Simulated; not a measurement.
Start of a relaxation of (Ga,Zn)(As,Se) alloy cell Ga7ZnAs7Se (zinc blende start), prepared with a machine-learned potential:

```xyz
16
Lattice="-0.0007 5.7529 5.7529 5.7521 0.0000 5.7521 5.7521 5.7521 0.0000" Properties=species:S:1:pos:R:3 pbc="T T T"
Ga    -0.0059     0.0336     0.0059
Ga     2.8425     2.8820     0.0059
Zn     2.8296     0.0464     2.9225
Ga     5.7462     2.8820     2.9096
Ga     0.0509     2.8251     2.8941
Ga     2.8831     5.7450     2.8690
Ga     2.8581     2.8251     5.7012
Ga     5.8030     5.7701     5.7012
As     1.4493     1.4268     1.4446
As     4.3149     4.3133     1.4372
As     4.3075     1.4268     4.3029
As     7.2014     4.3207     4.3029
As     1.4366     4.3217     4.3155
As     4.3065     7.1916     4.3155
Se     4.3050     4.3232     7.1993
As     7.1887     7.1916     7.1977
```

Computed with PBE (plane waves to 420 eV, PAW). Scalar-relativistic, without spin–orbit coupling. Its k-point mesh 4×4×4, Fermi–Dirac width 0.01 eV.

Held fixed: nothing of the cell; free forces relaxed under 0.03 eV/Å.

Q: What does it relax into, and how much energy is released?

A: The energy falls by 0.025 eV, and the end has space group R3m, which the start had and the run cannot lower.

```xyz
16
Lattice="0.0122 5.7449 5.7449 5.7570 0.0000 5.7570 5.7570 5.7570 0.0000" Properties=species:S:1:pos:R:3 pbc="T T T"
Ga    -0.0207     0.0475     0.0207
Ga     2.8310     2.8992     0.0207
Zn     2.8343     0.0442     2.9227
Ga     5.7364     2.8992     2.9260
Ga     0.0705     2.8080     2.8932
Ga     2.8969     5.7387     2.8602
Ga     2.8638     2.8080     5.6866
Ga     5.8275     5.7718     5.6866
As     1.4660     1.4125     1.4334
As     4.3261     4.3095     1.4309
As     4.3236     1.4125     4.2910
As     7.2230     4.3120     4.2910
As     1.4355     4.3407     4.3215
As     4.2948     7.2001     4.3215
Se     4.3299     4.3057     7.1842
As     7.1925     7.2001     7.2192
```
